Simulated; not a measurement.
Troubleshooting the program: a failed run on MgB2 (P6/mmm, 3 atoms in the cell). The aim is a self-consistent single point with DFT, LDA (PW92), plane waves, PAW files made with PBE.

Cell that was meant: a = 2.9886 Å, b = 2.9886 Å, c = 3.4357 Å, α = 90.00°, β = 90.00°, γ = 120.00°.

Part of the input:

Input:
```yaml
crystal:
  lattice:
    - [1.581521, 0.000000, 0.000000]
    - [-0.790761, 1.369637, 0.000000]
    - [0.000000, 0.000000, 1.818076]
  atoms:
    - { symbol: Mg, position: [0.000000, 0.000000, 0.000000] }
    - { symbol: B, position: [0.666667, 0.333333, 0.500000] }
    - { symbol: B, position: [0.333333, 0.666667, 0.500000] }
kpoints:
  mp_grid: { grid: [10, 10, 8] }
hamiltonian:
```

Output, abridged:

```
SCF iter   1: F=—  HF=-2072.315774 eV  |F-HF|=—  |Δ(HF+E_count)|=         —  Δρ=1.14e0  dr2=3.34e1  ethr=3.10e-3  ⟨swp⟩=5.0  Hψ=4650  notcnv=0
all-band conjugate gradients solve this SCF's bands
preconditioner: auto → none
SCF iter   2: F=—  HF=-2051.099149 eV  |F-HF|=—  |Δ(HF+E_count)|=    2.12e1  S|Δr|=    0.00e0  Δρ=3.00e-1  dr2=1.72e0  ethr=3.10e-3  ⟨swp⟩=5.3  Hψ=3309  notcnv=0  defer=4
   [... lines left out ...]
SCF iter   6: F=—  HF=-2049.737566 eV  |F-HF|=—  |Δ(HF+E_count)|=   1.19e-4  S|Δr|=    0.00e0  Δρ=1.92e-3  dr2=9.28e-5  ethr=1.81e-6  ⟨swp⟩=3.8  Hψ=1669  notcnv=0  defer=9
SCF iter   7: F=—  HF=-2049.737529 eV  |F-HF|=—  |Δ(HF+E_count)|=   3.76e-5  S|Δr|=    0.00e0  Δρ=2.23e-4  dr2=1.19e-6  ethr=5.80e-7  ⟨swp⟩=2.4  Hψ=1209  notcnv=0  defer=9
SCF iter   8: F=-2049.737531 eV  HF=-2049.737531 eV  |F-HF|=7.84e-8  |Δ(HF+E_count)|=   2.31e-6  S|Δr|=    0.00e0  Δρ=6.01e-5  dr2=8.53e-8  ethr=6.25e-10  ⟨swp⟩=13.2  Hψ=7315  notcnv=0
Error: refused after 8 iterations: one_centre_occupation = 3.69e0 (threshold 2.00e0); read on the Mg atom at site 0 (counted from 0), in its partial waves of l = 2. The loop had accepted its state. The figure is how many electrons the atom's PAW partial-wave expansion lays in one spin orbital inside its sphere. Of a state that the partial waves describe, at an atom whose sphere does not reach far into another's, it is at most what a level can hold: about one, and more with the corrected tetrahedra; the threshold leaves room over one. Most likely the run has filled a ghost state, a level that the dataset's projectors bind and the atom lacks (a dataset that is sound under one [...]
```

What is wrong, and how is it fixed?

The fault is this: lattice multiplied by the bohr radius once too often. Bohr and ångström differ by a factor of 1.89; the cell that the program reads is then far too large or far too small. To fix it, give the lengths in the unit that the key or card expects. The run ended without a result after 8 iterations.

The sound input it was made from differs as follows (other fixes are possible):
```diff
-    - [1.581521, 0.000000, 0.000000]
-    - [-0.790761, 1.369637, 0.000000]
-    - [0.000000, 0.000000, 1.818076]
+    - [2.988641, 0.000000, 0.000000]
+    - [-1.494321, 2.588239, 0.000000]
+    - [0.000000, 0.000000, 3.435665]
```

With that input, the run converged in 6 iterations: free energy E − TS (on the zero of these files) -2201.5703 eV; Fermi level (on the code's own zero) 10.02 eV; pressure 7.09 GPa (DFT, LDA (PW92), plane waves, PAW files made with PBE).

On the sound input: the starting cell comes from a database of computed structures (which also holds hypothetical and non-ambient phases and stackings), without a prior relaxation at this level. Its lattice was rescaled by a random factor within 2.5 % of one. With a pressure of about 7 GPa the cell is away from its equilibrium volume at this level. The program's pressure includes its estimate of the finite-basis (Pulay) stress.
